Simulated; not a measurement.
# The (110) surface of zinc-blende AlP in its 1x1 cell (cut with top plane Al + P, bottom plane Al + P)

Method: PBE (plane waves to 420 eV, PAW).

Set-up: 10 atoms, Al5P5, 7.8 Å thick at the start (thin: gaps and levels are the slab's own); mesh 6x4x1; 0.025 eV smearing; dipole correction on; all atoms relaxed; symmetry of the start imposed; no spin, no spin-orbit, no U.

The gap of the slab on its k-mesh is 1.06 eV, the highest filled level below the top vacuum level is 5.72 eV and the energy released by relaxation is 1.42 eV. The cost comes out as roughly 2.7 core-minutes.
